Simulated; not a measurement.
```xyz
36
Lattice="3.9950 0.0000 0.0000 -1.9975 3.4598 0.0000 0.0000 0.0000 59.1347" Properties=species:S:1:pos:R:3 pbc="T T T"
Be     0.0000     0.0000     0.0113
Te     0.0000     0.0000     2.4738
Be     0.0000     4.6130     3.2998
Te     0.0000     4.6130     5.7482
Be     0.0000     2.3065     6.5694
Te     0.0000     2.3065     9.0198
Be     0.0000     0.0000     9.8447
Te     0.0000     0.0000    12.3094
Be     0.0000     2.3065    13.1393
Te     0.0000     2.3065    15.6012
Be     0.0000     0.0000    16.4312
Te     0.0000     0.0000    18.8933
Be     0.0000     2.3065    19.7229
Te     0.0000     2.3065    22.1854
Be     0.0000     0.0000    23.0114
Te     0.0000     0.0000    25.4598
Be     0.0000     4.6130    26.2810
Te     0.0000     4.6130    28.7314
Be     0.0000     2.3065    29.5563
Te     0.0000     2.3065    32.0210
Be     0.0000     4.6130    32.8508
Te     0.0000     4.6130    35.3128
Be     0.0000     2.3065    36.1427
Te     0.0000     2.3065    38.6049
Be     0.0000     4.6130    39.4345
Te     0.0000     4.6130    41.8969
Be     0.0000     2.3065    42.7230
Te     0.0000     2.3065    45.1714
Be     0.0000     0.0000    45.9926
Te     0.0000     0.0000    48.4430
Be     0.0000     4.6130    49.2678
Te     0.0000     4.6130    51.7326
Be     0.0000     0.0000    52.5624
Te     0.0000     0.0000    55.0243
Be     0.0000     4.6130    55.8543
Te     0.0000     4.6130    58.3165
```

Computed with PBE (plane waves to 420 eV, PAW). Scalar-relativistic, without spin–orbit coupling; with elements this heavy it can move edges by tenths of an eV. Its k-point mesh 9×9×1, Fermi–Dirac width 0.01 eV.

Task: Which polytype is this, and how does it compare with the cubic form?

Result: BeTe 18R (hcchhh), stacking ACBABABACBCBCBACAC, hexagonality 67 %, space group R3m (a stacking that need not occur in nature); +3.3 meV/atom against 3C, layer spacing over a = 0.8223 (ideal 0.8165).
